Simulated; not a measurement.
# A computed series for CoPtO2: pressure series

The parent structure is CoPtO$_{2}$ (space group R-3m, No. 166; non-magnetic).

```xyz
4
Lattice="1.4269 0.8238 5.9663 -1.4269 0.8238 5.9663 0.0000 -1.6477 5.9663" Properties=species:S:1:pos:R:3 pbc="T T T"
Co     0.0000     0.0000     8.9494
Pt     0.0000     0.0000     0.0000
O      0.0000     0.0000     2.0110
O      0.0000     0.0000    15.8877
```

Cell and atoms are relaxed at each pressure.

The values are results of PBE, no spin-orbit coupling, not measurements.

Candidates:
(a) pressure −2 GPa
(b) pressure 10 GPa
(c) pressure −1 GPa
(d) pressure 0.7 GPa
(e) pressure 3 GPa

Base values:

c/a ratio: 6.272

Task: Order them by c/a ratio, highest first.

Result: (b) pressure 10 GPa (6.331), (e) pressure 3 GPa (6.291), (d) pressure 0.7 GPa (6.276), (c) pressure −1 GPa (6.265), (a) pressure −2 GPa (6.258)

Load acts through the strain it causes; cell and atoms are relaxed under it. Stability against distortions was not tested. Competing high-pressure phases were not computed. Starting moments died away, wholly or in part, for the base; another magnetic solution may exist. No Hubbard U is applied and the magnetic state is the run's own (CoPtO2 not spin-polarised; CoPtO2 non-magnetic); other magnetic orders, which need larger cells, were not tried and can change the gap. The base started in P1 and relaxed to R-3m at this level. The final runs are not spin-polarised. An odd electron count without spin: CoPtO2.
